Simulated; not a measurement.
# Antifluorite Li2Te

Calculation: r²SCAN+SOC (plane waves, PAW).

Numerical settings: plane-wave cutoff 560 eV, 10×10×10 k mesh, Fermi–Dirac smearing 0.01 eV, PAW data made under PBE.

Cell (measured lattice):

```cif
data_Li8Te4
_chemical_formula_sum 'Li8 Te4'
_space_group_name_H-M_alt 'Fm-3m'
_space_group_IT_number 225
_space_group_name_Hall '-F 4 2 3'
_cell_length_a 6.51680
_cell_length_b 6.51680
_cell_length_c 6.51680
_cell_angle_alpha 90.000
_cell_angle_beta 90.000
_cell_angle_gamma 90.000
loop_
_atom_site_label
_atom_site_type_symbol
_atom_site_symmetry_multiplicity
_atom_site_Wyckoff_symbol
_atom_site_fract_x
_atom_site_fract_y
_atom_site_fract_z
_atom_site_occupancy
Li1 Li 8 c 0.25000 0.25000 0.25000 1
Te1 Te 4 a 0.00000 0.00000 0.00000 1
```
(The calculation used a cell of 3 atoms; values per cell refer to that cell.)

For antifluorite Li2Te, the band gap is 2.68 eV (indirect). The smallest direct gap on the k points sampled comes out as 3.56 eV.

Note: cell and atoms aren't relaxed at this level.

The result took around 80 core-seconds (rough).

The program is a first-principles code.
